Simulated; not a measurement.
Consider HgSe in the zinc blende structure (space group F-43m, No. 216; a = 6.1835 Å). Axes: x, y, z lie along the cube axes.

Structures relaxed with r2SCAN, no spin-orbit coupling.

Base:

Simulated powder pattern, Mo Kα, λ = 0.71073 Å (kinematic, ideal powder, no thermal factors, no anomalous dispersion; the 14 strongest lines at most, above 2 %, up to 2θ = 40°):

| 2θ (°) | I/Imax (%) | hkl |
|---|---|---|
| 11.43 | 100 | (111) |
| 13.20 | 16 | (200) |
| 18.71 | 74 | (220) |
| 21.98 | 57 | (311) |
| 22.97 | 5.5 | (222) |
| 26.58 | 14 | (400) |
| 29.01 | 26 | (331) |
| 29.79 | 7.9 | (420) |
| 32.70 | 30 | (422) |
| 34.75 | 20 | (511) |
| 37.94 | 9.3 | (440) |
| 39.75 | 19 | (531) |

After one change:

Simulated powder pattern, Mo Kα, λ = 0.71073 Å (kinematic, ideal powder, no thermal factors, no anomalous dispersion; the 14 strongest lines at most, above 2 %, up to 2θ = 40°):

```csv
2θ (°),I/Imax (%)
11.40,100
13.20,11
18.65,49
18.71,25
21.86,19
21.96,38
26.58,9.3
28.93,17
29.01,8.6
32.57,10
32.67,20
34.74,9.9
39.57,6.5
39.69,6.4
```

Question: Which of these changes matches the shifts?
(A) uniaxial strain ε_xx = −4.83 %
(B) isotropic strain +5.54 %
(C) uniaxial stress, 1 GPa tension along x
(D) uniaxial strain ε_zz = +0.62 %

Answer: D, uniaxial strain ε_zz = +0.62 %. Its volume per atom is 29.74 Å³ against 29.55 Å³, and its space group is I-4m2 (No. 119).

Stability under load was not tested beyond the relaxation. The final runs are not spin-polarised.
